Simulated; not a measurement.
A computed series for CsVN2: pressure series

Start from CsVN2 (space group Fd-3m, No. 227; a cell from a computed database, its experimental status unchecked).

```cif
data_Cs8N16V8
_chemical_formula_sum 'Cs8 V8 N16'
_space_group_name_H-M_alt 'Fd-3m :1'
_space_group_IT_number 227
_space_group_name_Hall 'F 4d 2 3 -1d'
_cell_length_a 8.31700
_cell_length_b 8.31700
_cell_length_c 8.31700
_cell_angle_alpha 90.000
_cell_angle_beta 90.000
_cell_angle_gamma 90.000
loop_
_atom_site_label
_atom_site_type_symbol
_atom_site_symmetry_multiplicity
_atom_site_Wyckoff_symbol
_atom_site_fract_x
_atom_site_fract_y
_atom_site_fract_z
_atom_site_occupancy
Cs1 Cs 8 a 0.00000 0.00000 0.00000 1
V1 V 8 b 0.50000 0.50000 0.50000 1
N1 N 16 d 0.62500 0.62500 0.62500 1
```
(The calculation used a cell of 8 atoms; values per cell refer to that cell.)

Cell and atoms are relaxed at each pressure.

Computed with r2SCAN (PAW; 500 eV plane waves; scalar-relativistic without spin-orbit coupling).

```
variant           smallest direct gap    band gap  lattice parameter a
----------------  -------------------  ----------  -------------------
base                          0.79 eV     0.77 eV              8.317 Å
pressure −2 GPa               0.76 eV     0.74 eV              8.367 Å
pressure −1 GPa               0.77 eV     0.75 eV              8.341 Å
pressure 1.8 GPa              0.81 eV     0.79 eV              8.275 Å
pressure 4.2 GPa              0.85 eV     0.83 eV              8.223 Å
pressure 9 GPa             (withheld)  (withheld)           (withheld)
pressure 18 GPa               1.01 eV     0.99 eV              7.987 Å
pressure 30 GPa               1.13 eV     1.10 eV              7.833 Å
pressure 45 GPa               1.25 eV     1.22 eV              7.678 Å
pressure 60 GPa               1.36 eV     1.33 eV              7.551 Å
```

**Question.** Fill in the withheld entries from the trend.

**Answer.** 
- pressure 9 GPa, smallest direct gap: 0.91 eV
- pressure 9 GPa, band gap: 0.89 eV
- pressure 9 GPa, lattice parameter a: 8.131 Å

Load acts through the strain it causes; cell and atoms are relaxed under it. No phonon test of stability was made. No other phases were tried under pressure. Seeded moments were not kept for the base. The final runs are not spin-polarised.
